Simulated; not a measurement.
## A computed series for HfO2: response to strain

The parent structure is HfO2 (space group Pca2_1, No. 29; a = 5.2283 Å, b = 5.0172 Å, c = 5.0416 Å). Axes: x, y, z lie along a, b, c of the conventional cell.

Strains are applied to the cell and any free atomic positions relax; under biaxial strain the out-of-plane vector relaxes too.

Level of theory: PBEsol/PAW, spin-orbit coupling left out.

Notes on the quantities. pressure: mean of the normal stresses, compression positive.

```json
[
 {"change": "base", "volume per atom": "11.02 Å³", "band gap": "4.36 eV", "pressure": "0.00 GPa", "gap character": "indirect, Γ → k = (0.200, -1/2, 0.400) in the run's primitive reciprocal basis"},
 {"change": "biaxial strain −2.42 %, plane normal [001], relaxed out of plane", "volume per atom": "10.67 Å³", "band gap": "4.35 eV", "pressure": "8.29 GPa", "gap character": "indirect, Γ → Y"},
 {"change": "biaxial strain +0.21 %, plane normal [001], relaxed out of plane", "volume per atom": "11.05 Å³", "band gap": "4.36 eV", "pressure": "-0.65 GPa", "gap character": "indirect, Γ → k = (-1/2, 0.200, 0.400) in the run's primitive reciprocal basis"},
 {"change": "isotropic strain −4.59 %", "volume per atom": "9.57 Å³", "band gap": "4.59 eV", "pressure": "38.57 GPa", "gap character": "direct at Y"},
 {"change": "tensor shear ε_xy = +2.63 %", "volume per atom": "11.01 Å³", "band gap": "4.32 eV", "pressure": "0.71 GPa", "gap character": "indirect, Y₂–Γ (80 % along) → k = (0.200, -1/2, 0.400) in the run's primitive reciprocal basis"}
]
```

With Hf present, leaving out spin-orbit coupling can change the band edges. No phonon test of stability was made. This is not the structure that HfO2 has at room temperature and ambient pressure. Labels are those of the standard path for the cell's own space group.
